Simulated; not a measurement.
Consider the energy change from cell B to cell A (H taken out, in a slab cell with nine atoms a plane). Reaction: cell B → cell A + H (atom). A negative value means that the right-hand side lies lower.

Cell A: a slab of SiC (2H, wurtzite, P6₃mc) cut along (0001), 89 atoms, hexagonal cell of 9.28 Å (74.5 Å²), symmetry P3m1 within 0.02 Å, 10.8 Å thick under 16 Å of vacuum, in-plane vectors held at the crystal's; planes from bottom to top: H9 | C9 | Si9 | C9 | Si9 | C9 | Si9 | C9 | Si9 | H8, its two faces unlike (dipole correction applied); added, foreign or displaced atoms, above the top plane and below the bottom plane: nine times CH bound through C to 3 Si at 1.88 Å; Si bound to 3 C at 1.89 Å; eight times SiH bound through Si to 3 C at 1.89 Å; spin state with PBE: net moment 1.0 μB a cell, k-point mesh 3×3×1.
```yaml
crystal:
  lattice:
    - [9.27581, 0.00000, 0.00000]
    - [-4.63790, 8.03309, 0.00000]
    - [0.00000, 0.00000, 26.82098]
  atoms:
    - { symbol: C, position: [0.00000, 0.00000, 0.34046] }
    - { symbol: Si, position: [0.11110, 0.22220, 0.36270] }
    - { symbol: C, position: [0.11111, 0.22222, 0.43334] }
    - { symbol: Si, position: [0.22225, 0.11112, 0.45715] }
    - { symbol: C, position: [0.22226, 0.11113, 0.52806] }
    - { symbol: Si, position: [0.11112, 0.22225, 0.55144] }
    - { symbol: C, position: [0.11169, 0.22338, 0.62222] }
    - { symbol: Si, position: [0.00000, 0.00000, 0.64407] }
    - { symbol: H, position: [0.00000, 0.00000, 0.29922] }
    - { symbol: C, position: [0.99997, 0.33329, 0.34045] }
    - { symbol: Si, position: [0.11108, 0.55554, 0.36266] }
    - { symbol: C, position: [0.11104, 0.55552, 0.43328] }
    - { symbol: Si, position: [0.22229, 0.44458, 0.45708] }
    - { symbol: C, position: [0.22233, 0.44466, 0.52792] }
    - { symbol: Si, position: [0.11113, 0.55557, 0.55156] }
    - { symbol: C, position: [0.11111, 0.55555, 0.62226] }
    - { symbol: Si, position: [0.99997, 0.33354, 0.64555] }
    - { symbol: H, position: [0.00012, 0.33343, 0.70147] }
    - { symbol: H, position: [0.99988, 0.33315, 0.29922] }
    - { symbol: C, position: [0.99997, 0.66668, 0.34045] }
    - { symbol: Si, position: [0.11110, 0.88890, 0.36270] }
    - { symbol: C, position: [0.11111, 0.88889, 0.43334] }
    - { symbol: Si, position: [0.22229, 0.77771, 0.45708] }
    - { symbol: C, position: [0.22233, 0.77767, 0.52792] }
    - { symbol: Si, position: [0.11112, 0.88888, 0.55144] }
    - { symbol: C, position: [0.11169, 0.88831, 0.62222] }
    - { symbol: Si, position: [0.99997, 0.66643, 0.64555] }
    - { symbol: H, position: [0.00012, 0.66670, 0.70147] }
    - { symbol: H, position: [0.99988, 0.66673, 0.29922] }
    - { symbol: C, position: [0.33332, 0.00003, 0.34045] }
    - { symbol: Si, position: [0.44444, 0.22222, 0.36272] }
    - { symbol: C, position: [0.44445, 0.22222, 0.43336] }
    - { symbol: Si, position: [0.55555, 0.11110, 0.45717] }
    - { symbol: C, position: [0.55556, 0.11112, 0.52805] }
    - { symbol: Si, position: [0.44447, 0.22223, 0.55163] }
    - { symbol: C, position: [0.44437, 0.22219, 0.62234] }
    - { symbol: Si, position: [0.33357, 0.00003, 0.64555] }
    - { symbol: H, position: [0.33330, 0.99988, 0.70147] }
    - { symbol: H, position: [0.33327, 0.00012, 0.29922] }
    - { symbol: C, position: [0.33332, 0.33329, 0.34045] }
    - { symbol: Si, position: [0.44446, 0.55554, 0.36266] }
    - { symbol: C, position: [0.44448, 0.55552, 0.43328] }
    - { symbol: Si, position: [0.55555, 0.44445, 0.45717] }
    - { symbol: C, position: [0.55556, 0.44444, 0.52805] }
    - { symbol: Si, position: [0.44443, 0.55557, 0.55156] }
    - { symbol: C, position: [0.44445, 0.55555, 0.62226] }
    - { symbol: Si, position: [0.33357, 0.33354, 0.64555] }
    - { symbol: H, position: [0.33330, 0.33343, 0.70147] }
    - { symbol: H, position: [0.33327, 0.33315, 0.29922] }
    - { symbol: C, position: [0.33333, 0.66667, 0.34043] }
    - { symbol: Si, position: [0.44446, 0.88892, 0.36266] }
    - { symbol: C, position: [0.44448, 0.88896, 0.43328] }
    - { symbol: Si, position: [0.55542, 0.77771, 0.45708] }
    - { symbol: C, position: [0.55534, 0.77767, 0.52792] }
    - { symbol: Si, position: [0.44443, 0.88887, 0.55156] }
    - { symbol: C, position: [0.44445, 0.88889, 0.62226] }
    - { symbol: Si, position: [0.33333, 0.66667, 0.64543] }
    - { symbol: H, position: [0.33333, 0.66667, 0.70136] }
    - { symbol: H, position: [0.33333, 0.66667, 0.29919] }
    - { symbol: C, position: [0.66671, 0.00003, 0.34045] }
    - { symbol: Si, position: [0.77778, 0.22222, 0.36272] }
    - { symbol: C, position: [0.77778, 0.22222, 0.43336] }
    - { symbol: Si, position: [0.88888, 0.11112, 0.45715] }
    - { symbol: C, position: [0.88887, 0.11113, 0.52806] }
    - { symbol: Si, position: [0.77777, 0.22223, 0.55163] }
    - { symbol: C, position: [0.77781, 0.22219, 0.62234] }
    - { symbol: Si, position: [0.66646, 0.00003, 0.64555] }
    - { symbol: H, position: [0.66657, 0.99988, 0.70147] }
    - { symbol: H, position: [0.66685, 0.00012, 0.29922] }
    - { symbol: C, position: [0.66667, 0.33333, 0.34049] }
    - { symbol: Si, position: [0.77778, 0.55556, 0.36272] }
    - { symbol: C, position: [0.77778, 0.55555, 0.43336] }
    - { symbol: Si, position: [0.88890, 0.44445, 0.45717] }
    - { symbol: C, position: [0.88888, 0.44444, 0.52805] }
    - { symbol: Si, position: [0.77777, 0.55553, 0.55163] }
    - { symbol: C, position: [0.77781, 0.55563, 0.62234] }
    - { symbol: Si, position: [0.66667, 0.33333, 0.64546] }
    - { symbol: H, position: [0.66667, 0.33333, 0.70139] }
    - { symbol: H, position: [0.66667, 0.33333, 0.29926] }
    - { symbol: C, position: [0.66671, 0.66668, 0.34045] }
    - { symbol: Si, position: [0.77780, 0.88890, 0.36270] }
    - { symbol: C, position: [0.77778, 0.88889, 0.43334] }
    - { symbol: Si, position: [0.88888, 0.77775, 0.45715] }
    - { symbol: C, position: [0.88887, 0.77774, 0.52806] }
    - { symbol: Si, position: [0.77775, 0.88888, 0.55144] }
    - { symbol: C, position: [0.77662, 0.88831, 0.62222] }
    - { symbol: Si, position: [0.66646, 0.66643, 0.64555] }
    - { symbol: H, position: [0.66657, 0.66670, 0.70147] }
    - { symbol: H, position: [0.66685, 0.66673, 0.29922] }
```

Cell B: a slab of SiC (2H, wurtzite, P6₃mc) cut along (0001), 90 atoms, hexagonal cell of 9.28 Å (74.5 Å²), symmetry P3m1 within 0.02 Å, 10.8 Å thick under 16 Å of vacuum, in-plane vectors held at the crystal's; planes from bottom to top: H9 | C9 | Si9 | C9 | Si9 | C9 | Si9 | C9 | Si9 | H9, its two faces unlike (dipole correction applied); added, foreign or displaced atoms, above the top plane and below the bottom plane: nine times CH bound through C to 3 Si at 1.88 Å; nine times SiH bound through Si to 3 C at 1.89 Å; spin state with PBE: run without spin, k-point mesh 3×3×1.
```
CELL_PARAMETERS angstrom
      9.27581     0.00000     0.00000
     -4.63790     8.03309     0.00000
      0.00000     0.00000    26.82098
ATOMIC_POSITIONS crystal
  C  0.00000 0.00000 0.34049
  Si 0.11111 0.22222 0.36274
  C  0.11111 0.22222 0.43333
  Si 0.22222 0.11111 0.45716
  C  0.22222 0.11111 0.52800
  Si 0.11111 0.22222 0.55154
  C  0.11111 0.22222 0.62227
  Si 0.00000 0.00000 0.64538
  H  0.00000 0.00000 0.70131
  H  0.00000 0.00000 0.29928
  C  0.00000 0.33333 0.34049
  Si 0.11111 0.55556 0.36274
  C  0.11111 0.55556 0.43333
  Si 0.22222 0.44444 0.45716
  C  0.22222 0.44444 0.52800
  Si 0.11111 0.55556 0.55154
  C  0.11111 0.55556 0.62227
  Si 0.00000 0.33333 0.64538
  H  0.00000 0.33333 0.70131
  H  0.00000 0.33333 0.29928
  C  0.00000 0.66667 0.34049
  Si 0.11111 0.88889 0.36274
  C  0.11111 0.88889 0.43333
  Si 0.22222 0.77778 0.45716
  C  0.22222 0.77778 0.52800
  Si 0.11111 0.88889 0.55154
  C  0.11111 0.88889 0.62227
  Si 0.00000 0.66667 0.64538
  H  0.00000 0.66667 0.70131
  H  0.00000 0.66667 0.29928
  C  0.33333 0.00000 0.34049
  Si 0.44444 0.22222 0.36274
  C  0.44444 0.22222 0.43333
  Si 0.55556 0.11111 0.45716
  C  0.55556 0.11111 0.52800
  Si 0.44444 0.22222 0.55154
  C  0.44444 0.22222 0.62227
  Si 0.33333 0.00000 0.64538
  H  0.33333 0.00000 0.70131
  H  0.33333 0.00000 0.29928
  C  0.33333 0.33333 0.34049
  Si 0.44444 0.55556 0.36274
  C  0.44444 0.55556 0.43333
  Si 0.55556 0.44444 0.45716
  C  0.55556 0.44444 0.52800
  Si 0.44444 0.55556 0.55154
  C  0.44444 0.55556 0.62227
  Si 0.33333 0.33333 0.64538
  H  0.33333 0.33333 0.70131
  H  0.33333 0.33333 0.29928
  C  0.33333 0.66667 0.34049
  Si 0.44444 0.88889 0.36274
  C  0.44444 0.88889 0.43333
  Si 0.55556 0.77778 0.45716
  C  0.55556 0.77778 0.52800
  Si 0.44444 0.88889 0.55154
  C  0.44444 0.88889 0.62227
  Si 0.33333 0.66667 0.64538
  H  0.33333 0.66667 0.70131
  H  0.33333 0.66667 0.29928
  C  0.66667 0.00000 0.34049
  Si 0.77778 0.22222 0.36274
  C  0.77778 0.22222 0.43333
  Si 0.88889 0.11111 0.45716
  C  0.88889 0.11111 0.52800
  Si 0.77778 0.22222 0.55154
  C  0.77778 0.22222 0.62227
  Si 0.66667 0.00000 0.64538
  H  0.66667 0.00000 0.70131
  H  0.66667 0.00000 0.29928
  C  0.66667 0.33333 0.34049
  Si 0.77778 0.55556 0.36274
  C  0.77778 0.55556 0.43333
  Si 0.88889 0.44444 0.45716
  C  0.88889 0.44444 0.52800
  Si 0.77778 0.55556 0.55154
  C  0.77778 0.55556 0.62227
  Si 0.66667 0.33333 0.64538
  H  0.66667 0.33333 0.70131
  H  0.66667 0.33333 0.29928
  C  0.66667 0.66667 0.34049
  Si 0.77778 0.88889 0.36274
  C  0.77778 0.88889 0.43333
  Si 0.88889 0.77778 0.45716
  C  0.88889 0.77778 0.52800
  Si 0.77778 0.88889 0.55154
  C  0.77778 0.88889 0.62227
  Si 0.66667 0.66667 0.64538
  H  0.66667 0.66667 0.70131
  H  0.66667 0.66667 0.29928
```

Reference: an isolated H atom (doublet) in a box of 11 × 11 × 12 Å.

Computed with an electronic-structure code (plane waves, PAW), the program's default PAW set, cutoff 420 eV. The structures are at rest with PBE, within the held lattices; other levels are single points on them. HSE06 runs on coarser k-point meshes, mended by the PBE difference between the two meshes. Neutral cells; Fermi-Dirac smearing of at most 0.05 eV in the solids, energies taken to zero width. The lattices are those relaxed with PBE, so at other levels the solids can be strained, which adds to the spread. Larger cells are relaxed from a start prepared with the learned potential CHGNet, on a coarser mesh till forces fall under 0.03 eV/Å, which some starts already meet. A dispersion term (D3(BJ), or D4 for r2SCAN) was computed beside these levels and is taken off wherever the name lacks it. The PAW files were made for PBE and serve at the other functionals too. Space groups of crystals are read within 0.01 Å. No zero-point or thermal terms. Cells are local rest points, mostly with their start's symmetry. Spin states are those reached from the starting moments, not proven ground states. No correction for cell size. Cell A has symmetry P3m1 within 0.02 Å and got no random move, so less symmetric positions, which may lie lower, weren't tried. Cell B has symmetry P3m1 within 0.02 Å and got no random move, so less symmetric positions, which may lie lower, weren't tried.

What value does HSE06 give?

3.87 eV, for cell B → cell A + H (atom).

List the value at the remaining levels and say how far they part.


```json
[
 {"Level": "PBE", "value (eV)": "3.78", "less HSE06": "-0.09"}
]
```

The levels shown span 0.09 eV, from PBE (3.78) to HSE06 (3.87).

The program is a quantum-chemistry and plane-wave code.
